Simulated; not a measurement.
TiN: response to strain

Consider TiN in the rock salt structure (space group Fm-3m, No. 225; a = 4.233 Å; relaxed with 0.1 eV smearing). Axes: x, y, z lie along the cube axes.

Strains are applied to the cell and any free atomic positions relax; under biaxial strain the out-of-plane vector relaxes too; under stress the whole cell relaxes.

Calculations: r2SCAN/PAW, scalar-relativistic without spin-orbit coupling.

Notes on the quantities. energy relative to the base: free energy F.

| change | energy relative to the base | volume per atom | space group |
|---|---|---|---|
| base | 0 meV/atom | 9.48 Å³ | Fm-3m (No. 225) |
| biaxial strain −4.81 %, plane normal [001], relaxed out of plane | +115 meV/atom | 8.78 Å³ | I4/mmm (No. 139) |
| isotropic strain −1.33 % | +15 meV/atom | 9.11 Å³ | Fm-3m (No. 225) |
| uniaxial strain ε_zz = +1.11 % | +2.1 meV/atom | 9.59 Å³ | I4/mmm (No. 139) |
| uniaxial stress, 8 GPa compression along x | … | … | I4/mmm (No. 139) |
| uniaxial stress, 5 GPa tension along x | +1.4 meV/atom | 9.54 Å³ | I4/mmm (No. 139) |

Question: Complete the table.

Answer: 
- uniaxial stress, 8 GPa compression along x, energy relative to the base: +3.0 meV/atom
- uniaxial stress, 8 GPa compression along x, volume per atom: 9.40 Å³

Beyond what the load breaks, stability against distortions was not tested. The final runs are not spin-polarised. An odd electron count without spin: TiN.
